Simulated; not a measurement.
The reference is Eu in the bcc (W type) structure (space group Im-3m, No. 229; a = 4.388 Å; ferromagnetic; relaxed with 0.1 eV smearing). Axes: x, y, z lie along the cube axes.

(Cell as relaxed with PBE.)

Levels (PAW): PBE (420 eV, scalar-relativistic without spin-orbit coupling); r2SCAN (500 eV, no spin-orbit coupling).

Each level relaxes its own structure.

```
base                      PBE    r2SCAN
-------------------  --------  --------
volume per atom      42.26 Å³  44.07 Å³
lattice parameter a   4.388 Å   4.450 Å
band gap                 zero      zero
largest site moment   7.03 μB   7.31 μB
```

The change: compressive biaxial strain of 3.91 % in the plane normal to [110], as in epitaxy on a mismatched substrate; the out-of-plane cell vector and the atoms relax.

```csv
quantity,PBE,r2SCAN
mean in-plane stress (compression positive),+1.6 GPa,+1.4 GPa
largest site moment,6.98 μB,7.27 μB
ratio −ε⊥/ε∥,0.33,0.48
```

PBE's in-plane stress lies 0.2 GPa above r2SCAN's; PBE's largest site moment lies 0.281 μB below r2SCAN's; PBE's ratio −ε⊥/ε∥ lies 0.15 below r2SCAN's. Neither level is exact; r2SCAN is the comparison here, not a measurement.

The magnetic state is the one reached from the starting moments; the real material's order can differ, and small cells can't hold many antiferromagnetic ones. The state of the 4f shell was not checked for lower solutions. Whether these cells are dynamically stable was not tested.
